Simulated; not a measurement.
Structures of equal composition on the (111) surface of fcc Rh: a pseudomorphic layer of V in the host's stacking; a pseudomorphic layer of V in the other hollow. The slabs share one bottom face, and each structure is named by its start. These are constructed structures in small cells; real faces may alloy, dewet or reconstruct in larger ones, and not all known structures of the face are among them. Slabs of about 11 Å, Fermi-Dirac smearing of 0.1 eV. Bottom of the slabs: a bare face, its two planes held. Relaxed from the named starts with such symmetry as they have, on meshes of like density; energies extrapolated to zero smearing; spin only where a row says so; no spin-orbit coupling, no U. Brackets mark spin-polarised runs, whose order is one that fits the cell.

These are PBE (plane waves to 420 eV, PAW) values and carry that method's errors.

Q: Rank these by energy per 1x1 cell (lowest first), as PBE gives it.

A: a pseudomorphic layer of V in the other hollow (0.000 eV [spin, 0.7 μB a cell]), a pseudomorphic layer of V in the host's stacking (0.048 eV [spin, 0.7 μB a cell])
